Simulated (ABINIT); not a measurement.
A band-structure calculation of Sr3SbN (Pm-3m, 5 atoms in the cell) with ABINIT.

Computed with PBEsol, norm-conserving pseudopotentials (PseudoDojo nc-sr-04 PBEsol standard) (plane waves; ABINIT).

The input file:

```
# Sr3SbN, PseudoDojo nc-sr-04 PBEsol standard
pp_dirpath "./"
pseudos "Sr.upf, Sb.upf, N.upf"
acell 3*1.0 Angstrom
rprim
         5.1949700000    0.0000000000    0.0000000000
         0.0000000000    5.1949700000    0.0000000000
         0.0000000000    0.0000000000    5.1949700000
natom 5
ntypat 3
znucl 38 51 7
typat 1 1 1 2 3
xcart
         0.0000000000    2.5974850000    2.5974850000
         2.5974850000    0.0000000000    2.5974850000
         2.5974850000    2.5974850000    0.0000000000
         0.0000000000    0.0000000000    0.0000000000
         2.5974850000    2.5974850000    2.5974850000
      Angstrom
ecut 42
ixc -116133
occopt 3
tsmear 0.00073499
nband 33
kptopt 1
ngkpt 5 5 5
nshiftk 1
shiftk 0 0 0
nstep 100
toldfe1 1.0e-09
ndtset 2
prtden1 1
getden2 1
iscf2 -2
kptopt2 -5
ndivsm2 4
kptbounds2
       0.00000000  0.00000000  0.00000000  # G
       0.00000000  0.50000000  0.00000000  # X
       0.50000000  0.50000000  0.00000000  # M
       0.00000000  0.00000000  0.00000000  # G
       0.50000000  0.50000000  0.50000000  # R
       0.00000000  0.50000000  0.00000000  # X
nband2 37
nbdbuf2 2
tolwfr2 1.0e-12
prtwf 0
enunit 2
```

The program printed (abridged):

```
--- !BeginCycle
solver: {iscf: 7, nstep: 100, nline: 4, wfoptalg: 0, }
tolerances: {toldfe: 1.00E-09, }
...

     iter   Etot(hartree)      deltaE(h)  residm     vres2
 ETOT  1  -202.65566973153    -2.027E+02 6.492E-01 4.167E+03
 ETOT  2  -202.81788480196    -1.622E-01 3.670E-02 6.740E+03
 ETOT  3  -203.79362740512    -9.757E-01 1.263E-02 7.779E+02
 ETOT  4  -203.86191508138    -6.829E-02 3.270E-03 2.373E+02
 ETOT  5  -203.87959460683    -1.768E-02 1.138E-03 5.437E+00
   [... 5 lines left out ...]
 ETOT 11  -203.88040322908    -3.079E-09 2.804E-05 8.198E-06
 ETOT 12  -203.88040323016    -1.083E-09 1.615E-05 2.947E-08
 ETOT 13  -203.88040323018    -1.796E-11 1.626E-05 1.608E-09
 ETOT 14  -203.88040323016     1.737E-11 1.026E-05 1.006E-10
 At SCF step   14, etot is converged :
  for the second time, diff in etot=  1.737E-11 < toldfe=  1.000E-09

 Cartesian components of stress tensor (hartree/bohr^3)
  sigma(1 1)=  5.89517243E-05  sigma(3 2)=  0.00000000E+00
  sigma(2 2)=  5.89517243E-05  sigma(3 1)=  0.00000000E+00
  sigma(3 3)=  5.89517243E-05  sigma(2 1)=  0.00000000E+00

   [... lines left out ...]
 Fermi (or HOMO) energy (hartree) =   0.21472   Average Vxc (hartree)=  -0.35141
 Fermi (or HOMO) energy (eV) =   5.84287   Average Vxc (eV)=  -9.56229
total_energy        : -2.03880403230163E+02
-Cartesian components of stress tensor (GPa)         [Pressure= -1.7344E+00 GPa]
 Unit cell volume ucvol=  9.4611894E+02 bohr^3
   [... lines left out ...]
  6.12E-13  6.05E-13  5.06E-13  8.90E-13  1.05E-13  9.82E-13  4.38E-13  5.59E-13
  4.90E-13  8.94E-13  2.77E-13  6.72E-13  3.79E-13  7.12E-13  8.43E-13  4.65E-13
  3.09E-13  7.91E-13  6.93E-13  4.74E-13  6.59E-13  5.43E-13  8.72E-13  6.68E-13
   [... 9 lines left out ...]

 scprqt:  WARNING -
  nstep=  100 was not enough non-SCF iterations to converge;
  maximum residual=  3.261E-12 exceeds tolwfr=  1.000E-12

 ----iterations are completed or convergence reached----

 reduced coordinates (array xred) for    5 atoms
       0.000000000000      0.500000000000      0.500000000000
       0.500000000000      0.000000000000      0.500000000000
       0.500000000000      0.500000000000      0.000000000000
       0.000000000000      0.000000000000      0.000000000000
       0.500000000000      0.500000000000      0.500000000000

 Calculation completed.
```

The run ended unconverged in one of its stages. 

The starting cell comes from a database of computed structures (which also holds hypothetical and non-ambient phases and stackings), without a prior relaxation at this level.
